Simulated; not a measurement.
```xyz
24
Lattice="3.0078 0.0000 0.0000 0.0000 3.0078 0.0000 0.0000 0.0000 24.4037" Properties=species:S:1:pos:R:3 pbc="T T T"
Al     0.0000     0.0000     0.0000
N      1.5039     1.5039     0.0000
V      1.5039     1.5039     2.1516
N      0.0000     0.0000     1.9770
V      0.0000     0.0000     4.0341
N      1.5039     1.5039     4.1266
V      1.5039     1.5039     6.1574
N      0.0000     0.0000     6.1011
V      0.0000     0.0000     8.1238
N      1.5039     1.5039     8.1662
V      1.5039     1.5039    10.2000
N      0.0000     0.0000    10.1668
V      0.0000     0.0000    12.2018
N      1.5039     1.5039    12.2018
V      1.5039     1.5039    14.2037
N      0.0000     0.0000    14.2369
V      0.0000     0.0000    16.2798
N      1.5039     1.5039    16.2374
V      1.5039     1.5039    18.2462
N      0.0000     0.0000    18.3026
V      0.0000     0.0000    20.3696
N      1.5039     1.5039    20.2771
V      1.5039     1.5039    22.2521
N      0.0000     0.0000    22.4267
```

All values below come from PBE (plane waves to 420 eV, PAW). No spin–orbit coupling; the runs are not spin-polarised. Its k-point mesh 12×12×2, Fermi–Dirac width 0.05 eV.

Question: This cell holds two materials in layers. Name them, and give the strain, in plane and along the normal, that the bulk of each takes when held on this in-plane lattice.

Answer: A (001) superlattice of 1 layers of AlN and 11 of VN (both in the rock salt type), in-plane lattice that of MgO; the cell holds Al1N12V11 (AlN held in this type, which need not be the stable form).
strain of bulk AlN held on this lattice, in plane and along the normal: +4.50 %, then -3.11 %
strain of bulk VN held on this lattice, in plane and along the normal: +3.33 %, then -1.78 %
